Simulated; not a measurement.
## PbSe: energy against strain

PbSe (rock salt, Fm-3m, 30.048 Å³/atom at rest) under an equal strain ε in the (111) plane with the normal axis free, as in a coherent film. PBE in a plane-wave DFT program (PAW, default set), 420 eV, 9×9×9 Γ-centred mesh, Fermi-Dirac smearing 0.05 eV; ions are relaxed within the symmetry of each cell.

Here s stands for strain and y for E less E0.

| strain (%) | E less E0 (meV/atom) |
|---|---|
| -2.50 | ? |
| -1.25 | 2.05 |
| -0.83 | 0.90 |
| -0.42 | 0.23 |
| 0.00 | 0.00 |
| 0.42 | 0.24 |
| 0.83 | 0.90 |
| 1.25 | 2.01 |

Question: Fit y against s with a parabola, and predict the withheld value at s = -2.50.

Answer: Least squares gives y = 0.005 - 0.0094·s + 1.2968·s². Residuals (row less fit): 0.007, -0.006, -0.008, -0.005, 0.010, 0.009, -0.010; standard error 0.011 (degrees of freedom: 4). Twice the quadratic coefficient over the volume, 2 × 1.2968 meV × 10⁴ × 0.1602 / 30.048 Å³, is twice the biaxial elastic modulus of this plane = 138 ± 0.7 GPa. At the withheld row, y = 0.005 - 0.0094 × (-2.50) + 1.2968 × (-2.50)² = 8.133 meV/atom. The calculation gives 8.43 meV/atom, 0.297 meV/atom above the prediction (3.5 % of the range of y in the table). The row lies outside the fitted rows, so this is an extrapolation. From the scatter of the fitted rows alone, a prediction at this place has a standard error of 0.041 meV/atom, so the miss is 7.2 times that.

One order more, fitted to all 13 runs of the series, follows each within 0.01, so the miss is the next term of a smooth law. This level leaves no gap over 0.05 eV at strain -2.50, where the mesh may be coarse. Rows are the converged runs of the series near zero and its far end; series whose fitted rows scatter by over a few per cent of the range, as at a crossing or softening among them, aren't shown in this form. Most that stay on the fit to the last digits aren't either.
